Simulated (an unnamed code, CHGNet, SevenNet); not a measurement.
**Equilibrium lattice constant a of ZnS (R3m, No. 160, 15R polytype, 10 atoms in the primitive cell; a is that of the hexagonal cell with 30 atoms; start COD 9013410; the formula has other measured phases) at several levels of theory**

No measured value is used here.

```json
[
 {"level (code)": "CHGNet 0.3.0", "value (Å)": "3.848"},
 {"level (code)": "SevenNet-l3i5", "value (Å)": "3.851"},
 {"level (code)": "LDA (unnamed code)", "value (Å)": "(withheld)"},
 {"level (code)": "PBE (unnamed code)", "value (Å)": "3.846"},
 {"level (code)": "PBEsol (unnamed code)", "value (Å)": "3.783"},
 {"level (code)": "PBE-D3(BJ) (unnamed code)", "value (Å)": "3.796"},
 {"level (code)": "r²SCAN (unnamed code)", "value (Å)": "(withheld)"},
 {"level (code)": "r²SCAN+rVV10 (unnamed code)", "value (Å)": "3.792"},
 {"level (code)": "HSE06 (unnamed code)", "value (Å)": "(withheld)"}
]
```

Question: Fill in the missing entries.

Answer: 
- LDA (unnamed code), value (Å): 3.739
- r²SCAN (unnamed code), value (Å): 3.808
- HSE06 (unnamed code), value (Å): 3.834

At every level the cell kept the start's symmetry (R3m), so it can be a saddle point above a distorted one. Cutoffs and k meshes differ between the levels. The unnamed code's density-functional and Hartree–Fock values are scalar-relativistic unless marked +SOC, with PAW data made under PBE.

Machine-learned potentials (CHGNet 0.3.0, SevenNet-l3i5) are trained on DFT data: a solid inside that data is no test of them.
